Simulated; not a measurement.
MgS/ZnSe zinc blende (001) superlattice Mg7Zn5S6Se6 on Ge, with like interfaces (MgS held in this type, which need not be the stable form), space group P-4m2.

```
CELL_PARAMETERS angstrom
      4.07765     0.00000     0.00000
      0.00000     4.07765     0.00000
      0.00000     0.00000    34.17777
ATOMIC_POSITIONS crystal
  Mg 0.00000 0.00000 0.00256
  S  0.50000 0.00000 0.04374
  Mg 0.50000 0.50000 0.08476
  S  0.00000 0.50000 0.12572
  Mg 0.00000 0.00000 0.16668
  S  0.50000 0.00000 0.20766
  Mg 0.50000 0.50000 0.24863
  S  0.00000 0.50000 0.28960
  Mg 0.00000 0.00000 0.33058
  S  0.50000 0.00000 0.37154
  Mg 0.50000 0.50000 0.41250
  S  0.00000 0.50000 0.45353
  Mg 0.00000 0.00000 0.49470
  Se 0.50000 0.00000 0.54049
  Zn 0.50000 0.50000 0.58212
  Se 0.00000 0.50000 0.62376
  Zn 0.00000 0.00000 0.66537
  Se 0.50000 0.00000 0.70700
  Zn 0.50000 0.50000 0.74863
  Se 0.00000 0.50000 0.79026
  Zn 0.00000 0.00000 0.83189
  Se 0.50000 0.00000 0.87350
  Zn 0.50000 0.50000 0.91514
  Se 0.00000 0.50000 0.95678
```

All values below come from PBE (plane waves to 420 eV, PAW). Spin–orbit coupling is left out; PBE gaps are too small against experiment. Its k-point mesh 6×6×1, Fermi–Dirac width 0.01 eV.

**Question.** List the levels next to the gap at Γ of this cell's own (folded) zone, from the top of the valence band (the table ends after a fixed count of bands, which can cut a degenerate set).

**Answer.** 
```json
[
 {"band": "v4", "E − E_v (eV)": "-0.334"},
 {"band": "v3", "E − E_v (eV)": "-0.210"},
 {"band": "v2", "E − E_v (eV)": "0.000"},
 {"band": "v1", "E − E_v (eV)": "0.000"},
 {"band": "c1", "E − E_v (eV)": "1.593"},
 {"band": "c2", "E − E_v (eV)": "2.352"},
 {"band": "c3", "E − E_v (eV)": "2.474"},
 {"band": "c4", "E − E_v (eV)": "2.787"}
]
```
